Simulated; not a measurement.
**Fluorite LaH2**

Computed with PBE-D3(BJ) (PAW).

Numerical settings: plane-wave cutoff 500 eV, 12×12×12 k mesh, Fermi–Dirac smearing 0.05 eV, scalar-relativistic PAW data made under PBE.

Cell: relaxed at this level.

- volume per atom = 14.64 Å³/atom
- lattice parameter a = 5.601 Å
- band gap = zero (no gap)

Note: the relaxation could not lower the start's symmetry, so the cell can be a saddle point above a distorted one.

Spin–orbit coupling is not included.

The computed numbers hold no vibrational or temperature effects.
